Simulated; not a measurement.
Take Eu in the bcc (W type) structure (space group Im-3m, No. 229; ferromagnetic; relaxed with 0.1 eV smearing) as the base.

```
Eu
1.0
   -2.19425     2.19425     2.19425
    2.19425    -2.19425     2.19425
    2.19425     2.19425    -2.19425
Eu
1
Direct
  0.00000   0.00000   0.00000
```

Cartesian axes are those of the cell as printed.

The values are results of PBE, without spin-orbit coupling, not measurements.

Strains are applied to the cell and any free atomic positions relax; under biaxial strain the out-of-plane vector relaxes too; under stress the whole cell relaxes.

One change was made to it. Results:

The energy increases by 15 meV/atom; the magnetic state is still ferromagnetic.

Task: Which change produced these results?
A) uniaxial stress, 1 GPa compression along x
B) isotropic strain −4.41 %
C) tensor shear ε_xz = −1.71 %
D) biaxial strain −3.91 %, plane normal [110], relaxed out of plane

Result: D, biaxial strain −3.91 %, plane normal [110], relaxed out of plane. For comparison, the energy relative to the base in the other runs: tensor shear ε_xz = −1.71 % gives +2.5 meV/atom; isotropic strain −4.41 % gives +36 meV/atom; uniaxial stress, 1 GPa compression along x gives +8.4 meV/atom.

Other magnetic orders, which the real material may have, were not ruled out. The state of the 4f shell was not checked for lower solutions. Stability under load was not tested beyond the relaxation.
